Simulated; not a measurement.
The reference is Be in the hcp (Mg type) structure (space group P6_3/mmc, No. 194; a = 2.263 Å, c = 3.566 Å; relaxed with 0.1 eV smearing). Axes: x lies along a and z along c of the hexagonal cell.

Level of theory: PBE, PAW, 420 eV (without spin-orbit coupling).

Base values:

```
Property                           Result
-----------------------------  ----------
Band gap                             zero
Shortest interatomic distance  4.177 bohr
```

Perturbation: the cell is compressed by 0.50 % along x with no lateral relaxation, atoms relaxed at fixed cell.

Task: What happens to the band gap, stress, energy relative to the base and shortest interatomic distance?

Result: The band gap stays zero; the stress (xx, yy, zz, yz, xz, xy; compression positive) amounts to (1.6, 0.1, 0.0, 0.0, 0.0, 0.0) GPa; the energy is nearly the same; the shortest interatomic distance falls by 0.004 bohr (4.177 bohr → 4.173 bohr).

The cells carry an imposed strain or load. No phonon test of stability was made.
